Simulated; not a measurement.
Here is the system:

End structure of a constructed model of the (111) surface of fcc Ir, a layer of Cr in place of the second plane (bottom of the slab: a bare face, its two planes held):

```xyz
6
Lattice="2.7372 0.0000 0.0000 -1.3686 2.3705 0.0000 0.0000 0.0000 27.5000" Properties=species:S:1:pos:R:3 pbc="T T T"
Ir     0.0000     1.5803     8.1747
Ir     1.3686     0.7902    10.4096
Ir     0.0000     0.0000    12.6101
Ir     0.0000     1.5803    14.9193
Cr     1.3686     0.7902    17.0127
Ir     0.0000     0.0000    19.0023
```

Model: 6-atom slab, 11.2 Å thick at the start with caps and adatoms (thin: gaps and levels are the slab's own), 16x16x1 mesh, Fermi-Dirac 0.1 eV, dipole correction, 2 atoms held, the rest relaxed; symmetry of the start imposed; spin-polarised, no spin-orbit, no U. The starting moment vanished. In PBE it is, or lies within 0.01 eV a 1x1 cell of, the lowest of the 2 structures of its composition computed so far; larger cells were not tried.

**Question.** Estimate the work function of the top face that PBE returns for this input.

**Answer.** 4.93 eV
